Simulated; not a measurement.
An input for the program (r2SCAN) and the part of its output that reports the quasi-harmonic study. Lengths are of the primitive cell.

Input:
```yaml
crystal:
  lattice:
    - [0.0, 2.3974235658, 2.3974235658]
    - [2.3974235658, 0.0, 2.3974235658]
    - [2.3974235658, 2.3974235658, 0.0]
  atoms:
    - { symbol: Ca, position: [0.0, 0.0, 0.0] }
    - { symbol: O, position: [0.5, 0.5, 0.5] }
kpoints:
  mp_grid: { grid: [12, 12, 12] }
hamiltonian:
  xc: r2scan
  pseudopotentials: { kind: paw }
scf:
  occupations: { method: fixed }
phonons:
  method: fd
  qmesh: [4, 4, 4]
  temperatures: { t_max: 1000, t_step: 25 }
  thermal_expansion: {}
checkpoint:
  write: run
```

```
--- Thermal expansion: 11 cells in 3 rounds, 0 GPa ---
  no lower state was reached at cell 4
  without vibrations: a 3.39035, b 3.39035, c 3.39035 Å, V 27.5561 Å³, B 116.83 GPa
  at 0 K: a 3.39974, b 3.39974, c 3.39974 Å, V 27.7858 Å³, B 113.78 GPa
  zero-point expansion: a +0.277, b +0.277, c +0.277, V +0.834 %
      T/K        a/Å        b/Å        c/Å       V/Å³ | expansion of a, b, c, V (1e-6/K)   | that of V in the mean from 25 °C | C_P, C_V (J/mol K of the cell) | B_T, B_S (GPa)
     0.00    3.39974    3.39974    3.39974    27.7858 |    0.00    0.00    0.00    0.00 |   20.12 |     0.000     0.000 |   113.78   113.78
   100.00    3.40020    3.40020    3.40020    27.7971 |    4.51    4.51    4.51   13.54 |   28.23 |    16.208    16.173 |   113.29   113.53
   200.00    3.40280    3.40280    3.40280    27.8609 |    9.98    9.98    9.98   29.95 |   33.74 |    35.280    34.945 |   111.29   112.35
   298.15    3.40657    3.40657    3.40657    27.9535 |   12.27   12.27   12.27   36.80 |       - |    42.869    42.129 |   108.87   110.78
   375.00    3.40992    3.40992    3.40992    28.0362 |   13.29   13.29   13.29   39.86 |   38.48 |    45.846    44.771 |   106.85   109.41
   475.00    3.41463    3.41463    3.41463    28.1523 |   14.23   14.23   14.23   42.70 |   40.22 |    48.155    46.627 |   104.12   107.53
   575.00    3.41963    3.41963    3.41963    28.2762 |   15.01   15.01   15.01   45.04 |   41.69 |    49.661    47.649 |   101.27   105.55
   675.00    3.42489    3.42489    3.42489    28.4069 |   15.74   15.74   15.74   47.23 |   43.04 |    50.799    48.267 |    98.32   103.48
   775.00    3.43041    3.43041    3.43041    28.5446 |   16.48   16.48   16.48   49.43 |   44.34 |    51.767    48.666 |    95.26   101.33
   875.00    3.43620    3.43620    3.43620    28.6893 |   17.25   17.25   17.25   51.75 |   45.63 |    52.667    48.939 |    92.09    99.11
   975.00    3.44227    3.44227    3.44227    28.8417 |   18.09   18.09   18.09   54.27 |   46.94 |    53.561    49.132 |    88.79    96.80
  1000.00    3.44384    3.44384    3.44384    28.8811 |   18.31   18.31   18.31   54.94 |   47.28 |    53.789    49.172 |    87.95    96.21
  the static fit leaves 0.002 meV an atom of the energies and, of the stresses, 0.000 GPa of each cell's largest along a strain (root mean squares over the cells), whose Pulay part it has at -0.064 GPa
  vibrations' free energy: its fit leaves 0.0003 meV an atom at the most
  the electrons' free energy at temperature is not in it: every band gap is over 1.03 eV
  free energies summed between the sampled wave vectors
  estimated error of the fitted expansion in any direction: up to 0.034e-6/K, at 1000 K (an estimate, not a bound: it was exceeded on models of known expansion)
  by sums over the sampled wave vectors an expansion of the volume parts by up to 0.17e-6/K
  by a static energy of one degree less an expansion of the volume parts by up to 0.09e-6/K
  the FFT grids of the static calculations differ: 27 × 27 × 27, 30 × 30 × 30
  band gaps on the cells' k-points are 4.190 to 4.204 eV
```

Warnings of the run: thermal_expansion_settings.

Cost: around 4 core-hours (rough).

The crystal is held in this phase throughout; melting and phase transitions are not modelled.

The PAW data sets were generated under PBE and serve the other functionals too.

The program is a first-principles code.
